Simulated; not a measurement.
ZnS under load (space group F-43m), PBEsol, rigid bands. Condition of this run: hydrostatic pressure -2 GPa (the target of the relaxation). Band gap 1.97 eV, N_c = 1.76e18 cm⁻³ and N_v = 8.54e19 cm⁻³ at 300 K, conductivity masses of 0.174 mₑ (electrons) and 0.763 mₑ (holes). Take k_BT = 0.02585 eV.

Q: What thermal injection velocity √(2k_BT/πm) limits a ballistic channel?

A: 1.29e7 cm/s for electrons and 6.16e6 cm/s for holes, a ratio of √(m_h/m_e) = 2.09, for dilute carriers.

Q: Find the intrinsic carrier density and the intrinsic Fermi level.

A: n_i = √(N_c N_v) exp(−E_g/2k_BT) = 1.23e19 × exp(−38.10) = 3.5e2 cm⁻³. The level lies (k_BT/2) ln(N_v/N_c) = 50 meV from mid-gap (positive towards the conduction band). Each 0.1 eV added to the gap lowers n_i by a factor of 6.9.

Q: A film of it is 8 nm thick. Estimate the confinement energies in an infinite well.

A: ħ²π²/(2m t²) = 0.376 eV·nm²/(m/mₑ × t²) gives 33.8 meV for electrons and 7.70 meV for holes, so the gap would widen to about 2.01 eV. Finite barriers and nonparabolic bands lower this, and with several valleys or bands the heaviest mass along the normal sets the lowest level, not this average.

Rigid bands with the computed gap; masses take one relaxation time for all states. Spin-orbit coupling is left out; where it splits the top of the valence band, N_v and the p-type Seebeck coefficient come out somewhat high without it.
